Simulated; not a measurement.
The reference is AlN in the wurtzite structure (space group P6_3mc, No. 186; a = 3.114 Å, c = 4.984 Å).

Levels (PAW): PBEsol (420 eV, no spin-orbit coupling); HSE06 (420 eV, scalar-relativistic without spin-orbit coupling).

Its gap is 4.09 eV with PBEsol and 5.54 eV with HSE06.

Now apply this change: full substitution Al → B, then cell and atoms are relaxed.

With PBEsol the gap becomes 4.96 eV.

If the HSE06 correction stayed the same, what would the HSE06 gap be, and what does the HSE06 run give?

A rigid correction of +1.45 eV gives 6.41 eV. The HSE06 run gives 6.52 eV, so the correction itself changes by +0.11 eV.

Single points use the geometry relaxed with PBEsol. HSE06 was sampled on its mesh, a few special points and the semilocal edge points, so its gap is an upper bound. No phonon test of stability was made.
